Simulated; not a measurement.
The parent structure is Li in the bcc (W type) structure (space group Im-3m, No. 229; a = 3.435 Å; relaxed with 0.1 eV smearing). Axes: x, y, z lie along the cube axes.

All numbers come from PBE, spin-orbit coupling left out.

Now apply this change: the cell is scaled by 0.9900 in all directions, atoms relaxed at fixed cell.

Problem. Predict the stress tensor and what it implies for the stiffness.

Solution. Stress of the strained cell less that of the base (GPa, compression positive):
```
    0.4     0.0     0.0
    0.0     0.4     0.0
    0.0     0.0     0.4
```

Then B = −ΔP/(ΔV/V₀) with ΔV/V₀ = -0.0297 gives secant stiffness values (nonlinear terms included at this strain): B ≈ 15 GPa.

Stability against distortions was not tested.
